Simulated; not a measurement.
InP (R3m), the program with PBE with spin-orbit coupling, rigid bands: Condition of this run: biaxial stress in (111) of 2 GPa (compression positive) (the target of the relaxation). band gap 0.68 eV, N_c = 4.22e17 cm⁻³ and N_v = 1.15e19 cm⁻³ at 300 K, conductivity masses of 0.0711 mₑ (electrons) and 0.469 mₑ (holes). Take k_BT = 0.02585 eV.

Q: Find the intrinsic carrier density and the intrinsic Fermi level.

A: n_i = √(N_c N_v) exp(−E_g/2k_BT) = 2.20e18 × exp(−13.15) = 4.3e12 cm⁻³. The level lies (k_BT/2) ln(N_v/N_c) = 43 meV from mid-gap (positive towards the conduction band). Each 0.1 eV added to the gap lowers n_i by a factor of 6.9.

Q: What thermal injection velocity √(2k_BT/πm) limits a ballistic channel?

A: 2.02e7 cm/s for electrons and 7.86e6 cm/s for holes, a ratio of √(m_h/m_e) = 2.57, for dilute carriers.

Rigid, parabolic bands with the computed gap; masses take one relaxation time for all states. Geometry: cell and atoms relaxed with PBEsol.
